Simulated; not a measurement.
**Sr: response to strain**

The parent structure is Sr in the fcc (Cu type) structure (space group Fm-3m, No. 225; a = 5.9225 Å).

Strains are applied to the cell and any free atomic positions relax.

Calculations: DFT with PBEsol, PAW potentials and a 420 eV plane-wave cutoff, scalar-relativistic without spin-orbit coupling.

Notes on the quantities. energy relative to the base: free energy F.

```json
[
 {"variant": "base", "pressure": "0.0 GPa", "energy relative to the base": "0 meV/atom", "shortest interatomic distance": "418.8 pm"},
 {"variant": "isotropic strain −3.00 %", "pressure": "1.3 GPa", "energy relative to the base": "+17 meV/atom", "shortest interatomic distance": "406.2 pm"},
 {"variant": "isotropic strain −2.50 %", "pressure": "1.1 GPa", "energy relative to the base": "[?]", "shortest interatomic distance": "408.3 pm"},
 {"variant": "isotropic strain −2.00 %", "pressure": "0.8 GPa", "energy relative to the base": "[?]", "shortest interatomic distance": "410.4 pm"},
 {"variant": "isotropic strain −1.50 %", "pressure": "0.6 GPa", "energy relative to the base": "+4.2 meV/atom", "shortest interatomic distance": "412.5 pm"},
 {"variant": "isotropic strain −0.50 %", "pressure": "0.2 GPa", "energy relative to the base": "+0.5 meV/atom", "shortest interatomic distance": "416.7 pm"},
 {"variant": "isotropic strain +0.50 %", "pressure": "[?]", "energy relative to the base": "+0.4 meV/atom", "shortest interatomic distance": "420.9 pm"},
 {"variant": "isotropic strain +1.00 %", "pressure": "-0.3 GPa", "energy relative to the base": "+1.8 meV/atom", "shortest interatomic distance": "423.0 pm"},
 {"variant": "isotropic strain +2.00 %", "pressure": "-0.7 GPa", "energy relative to the base": "+6.8 meV/atom", "shortest interatomic distance": "427.2 pm"},
 {"variant": "isotropic strain +3.00 %", "pressure": "-0.9 GPa", "energy relative to the base": "+15 meV/atom", "shortest interatomic distance": "431.3 pm"}
]
```

### Question
Fill in the withheld entries from the trend.

### Answer

- isotropic strain −2.50 %, energy relative to the base: +12 meV/atom
- isotropic strain −2.00 %, energy relative to the base: +7.6 meV/atom
- isotropic strain +0.50 %, pressure: -0.2 GPa

No phonon test of stability was made.
